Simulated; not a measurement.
A periodic model of amorphous Sb22Se33: The frame is taken from the quench, at a set temperature of 300 K (mean kinetic temperature of the stretch 327 K), run with the CHGNet potential and a short-range wall. The volume is set by the preparation, not predicted. It is a model cell: composition and starting density were chosen by hand, and all elements were melted together. Levels lie close to the Fermi energy in this frame, and no moments were tried. The stretch lasted under a few ps.

```
Sb2Se3
1.0
   11.93876     0.00000     0.00000
    0.00000    11.93876     0.00000
    0.00000     0.00000    11.93876
Sb Se
22 33
Cartesian
 10.86587   3.64608   7.81486
 11.73139   8.44348   3.64939
  0.70215   2.08834   1.89825
  3.10834   3.43803  10.16500
 11.51280   7.80773   0.12021
  7.91424   8.31197   5.13221
  4.65325   7.38520   6.60273
 10.00529   3.26067  11.64664
  5.44712   3.61488   7.37400
  8.70179   1.21021   5.29668
  5.19975   9.24093   1.81223
  3.24515   6.60803  11.42303
  4.56524  11.79114   6.09486
  7.14167   2.42315  10.39440
  7.73075   6.67546   0.03323
  4.18202   1.48618   1.55204
  1.00543   0.70563   6.62687
  6.49893  10.37804   9.20003
 11.26128   8.71830   7.87600
  8.13127  11.70875   1.55987
  5.81985   4.31403   3.91016
  0.58344   4.84150   4.22634
 10.41066   3.26031   4.96501
  0.56830   3.53805  10.21238
 10.62050   0.88983   7.76780
  5.23272  11.80663  11.58457
 10.91797   6.61901   6.53683
  7.50466   4.23239   5.85496
  9.54120   8.19605  10.60266
  7.76896   2.84486   1.08082
  4.93738   9.31325   4.40636
  8.64075   4.66253   9.34373
  6.84299   1.18239   7.72309
  8.49037   9.03659   1.73000
  4.29833   5.75700   8.66624
  3.79457   1.24310   8.03258
  3.52229   5.19723   4.64129
  1.52875   4.58250   1.71522
 11.84904  10.19545   1.81611
  0.67663   9.86586   5.97663
  9.24143   0.79392  11.01510
 10.70780   6.13929   2.80515
  8.96982  10.30613   6.20450
  1.53177   3.35067   7.01783
  3.96910  10.05709   8.05875
  7.04948   6.44597   2.90217
  2.75087   8.45069   1.50087
  7.05963   8.19057   7.61638
 10.36016   0.63791   3.09688
  6.39855   1.41517   4.13432
  5.57164   8.02496  11.04037
  2.05465   1.10392  11.61701
  1.08131   7.79816   9.63215
  4.79413   4.55872   0.06540
  2.90372   0.69435   3.60320
```

Computed with PBE, scalar-relativistic without spin-orbit coupling, PAW (unnamed code default set, large-core Se) (plane waves to 420 eV). Sampling: one k-point at (1/4, 1/4, 1/4); Fermi-Dirac width 0.05 eV; no spin polarisation. One k-point is coarse where levels lie close to the Fermi energy, as here: forces can move by some tenths of an eV/Å on a denser mesh.

**Question.** What static pressure (without the ions' kinetic part) does the frame have on this sampling and cutoff?

**Answer.** 1.13 GPa

**Question.** Give the DFT forces beside those of the CHGNet potential, and the mean absolute difference of the components.

**Answer.** 
```csv
atom,Fx,Fy,Fz,Fx CHGNet,Fy CHGNet,Fz CHGNet
Sb1,1.22,0.11,-0.68,-0.02,-0.01,-0.30
Sb2,0.17,-0.16,0.62,-0.10,-0.13,-0.02
Sb3,0.31,-0.14,-0.49,0.24,-0.10,-0.15
Sb4,0.51,-0.77,-0.31,0.40,-0.37,0.07
Sb5,1.18,0.15,-0.06,0.66,0.09,0.31
Sb6,-0.26,-0.01,-0.51,-0.03,-0.30,-0.80
Sb7,-0.42,0.28,-0.08,-0.29,-0.09,0.01
Sb8,0.45,0.13,0.45,-0.35,0.26,0.17
Sb9,-0.39,-0.09,0.14,0.02,-0.19,-0.14
Sb10,0.24,-0.93,0.24,0.09,-0.37,0.14
Sb11,0.42,-0.19,-0.43,0.10,0.08,-0.09
Sb12,-0.10,0.74,0.12,-0.12,0.14,0.09
Sb13,0.86,-0.48,-1.59,0.38,-0.52,-0.86
Sb14,-0.52,0.06,0.16,-0.02,0.21,-0.10
Sb15,-0.25,0.09,0.32,-0.04,0.13,0.23
Sb16,0.09,0.20,-0.74,0.01,0.03,-0.38
Sb17,0.29,0.50,-0.06,-0.09,0.56,0.09
Sb18,-0.78,0.21,-0.32,-0.59,0.20,0.11
Sb19,-0.30,0.24,0.30,-0.29,0.14,0.25
Sb20,0.17,0.47,0.17,0.35,-0.09,0.12
Sb21,-0.02,0.08,-1.24,-0.20,-0.22,-0.64
Sb22,0.30,0.35,0.75,0.26,0.10,0.06
Se23,0.51,0.67,-0.07,0.24,0.18,0.02
Se24,-1.27,0.75,-0.16,-0.16,0.27,-0.06
Se25,0.25,-0.26,0.32,0.17,0.05,0.06
Se26,0.72,-0.34,0.30,0.31,-0.22,-0.09
Se27,-0.38,-0.68,-0.33,-0.01,-0.20,-0.20
Se28,0.47,0.93,0.49,0.30,0.40,0.51
Se29,-0.76,0.26,-0.91,-0.55,0.12,-0.38
Se30,-0.57,0.67,0.63,-0.05,-0.03,0.09
Se31,0.49,0.08,0.72,0.11,0.12,-0.15
Se32,-0.70,-0.69,1.14,-0.17,-0.33,0.47
Se33,0.62,-0.85,0.00,0.25,-0.19,0.33
Se34,-0.31,0.22,0.23,-0.25,0.41,-0.06
Se35,-0.17,-0.12,0.18,-0.07,0.06,-0.03
Se36,-1.53,0.47,0.91,-0.54,0.63,0.80
Se37,0.22,0.31,0.59,-0.13,0.29,0.25
Se38,0.05,-0.56,-0.12,-0.04,-0.27,-0.01
Se39,-0.17,-0.31,-0.69,-0.03,-0.24,-0.37
Se40,0.68,0.35,0.29,0.41,-0.02,-0.13
Se41,0.50,-0.61,-0.74,0.08,-0.33,0.04
Se42,-0.82,0.34,-0.73,-0.13,0.10,-0.26
Se43,0.36,1.27,0.01,0.15,0.32,-0.02
Se44,-0.39,0.12,-0.34,-0.12,-0.05,-0.19
Se45,0.52,-0.59,0.36,0.38,-0.38,0.19
Se46,-0.51,0.08,-0.57,-0.02,0.16,-0.05
Se47,-0.01,-0.53,0.00,0.00,-0.09,0.00
Se48,-0.18,-0.98,0.48,-0.04,-0.24,0.61
Se49,-1.02,-0.34,-0.28,-0.28,-0.12,-0.28
Se50,-0.58,-0.67,-0.77,-0.30,-0.15,-0.28
Se51,0.59,0.27,-0.11,0.25,0.21,-0.02
Se52,0.67,0.44,1.13,0.09,0.16,0.47
Se53,0.06,0.07,0.55,0.07,-0.10,0.42
Se54,0.15,-0.43,0.53,0.00,-0.05,0.11
Se55,-0.64,-0.19,0.23,-0.29,0.01,0.06
```
(forces in eV/Å)
Mean absolute difference 0.302 eV/Å against an r.m.s. DFT component of 0.54 eV/Å.
